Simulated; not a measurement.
MgO2H2 (P-3m1, No. 164), treated with PBE-D3(BJ) (plane waves, PAW).

Settings: plane-wave cutoff 500 eV, 18×18×10 k mesh (along the axes of the cell as run), Fermi–Dirac smearing 0.05 eV, scalar-relativistic PAW data made under PBE.

Cell (relaxed at this level):

```
CELL_PARAMETERS angstrom
      3.15882     0.00000     0.00000
     -1.57941     2.73562     0.00000
      0.00000     0.00000     4.60899
ATOMIC_POSITIONS crystal
  Mg 0.00000 0.00000 0.00000
  H  0.66667 0.33333 0.56400
  H  0.33333 0.66667 0.43600
  O  0.66667 0.33333 0.77417
  O  0.33333 0.66667 0.22583
```

Problem. Give the computed band gap.

Solution. 
- band gap: 4.51 eV (on the SCF k mesh)

The computed numbers hold no vibrational or temperature effects.

Cost on a shared machine: about 60 core-seconds (a rough figure).
